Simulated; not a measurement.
Consider the energy of one form of Ge over another. The value is E(A) − E(B), in meV per atom.

A: Ge (Fd-3m), a hypothetical open network of linked Ge4 tetrahedra (T-carbon type), 8 atoms in the cell, k-point mesh 6×6×6 on the run's own vectors.
```
CELL_PARAMETERS angstrom
      0.00000     6.45831     6.45831
      6.45831     0.00000     6.45831
      6.45831     6.45831     0.00000
ATOMIC_POSITIONS crystal
  Ge 0.28526 0.57158 0.57158
  Ge 0.57158 0.28526 0.57158
  Ge 0.57158 0.57158 0.57158
  Ge 0.57158 0.57158 0.28526
  Ge 0.67842 0.96474 0.67842
  Ge 0.67842 0.67842 0.67842
  Ge 0.67842 0.67842 0.96474
  Ge 0.96474 0.67842 0.67842
```

B: Ge (diamond, Fd-3m), 2 atoms in the cell, k-point mesh 10×10×10 on the run's own vectors.
```
Ge
1.0
    0.00000     2.88099     2.88099
    2.88099     0.00000     2.88099
    2.88099     2.88099     0.00000
Ge
2
Direct
  0.50000   0.50000   0.50000
  0.75000   0.75000   0.75000
```

Plane-wave PAW calculations with the program, its PAW set soft_1, cutoff 420 eV, 500 eV for r2SCAN. The structures are at rest with PBE; other levels are single points on them. Neutral cells; Fermi-Dirac smearing of at most 0.05 eV in the solids, energies taken to zero width. The lattices are those relaxed with PBE, so at other levels the solids can be strained, which adds to the spread. A dispersion term (D3(BJ), or D4 for r2SCAN) was computed beside these levels and is taken off wherever the name lacks it. No zero-point or thermal terms. No structure search was made; lower ones may exist. No phonons were computed, so the higher form may be unstable once its symmetry is let go.

**Question.** What is the computed value (PBE)?

**Answer.** 952 meV/atom for A less B, so Ge (diamond, Fd-3m) (B) lies lower.

**Question.** List the value at the remaining levels and say how far they part.

**Answer.** 
| Functional | value (meV/atom) | less PBE |
|---|---|---|
| r2SCAN | 1136 | 184 |

The levels shown span 184 meV/atom, from PBE (952) to r2SCAN (1136).
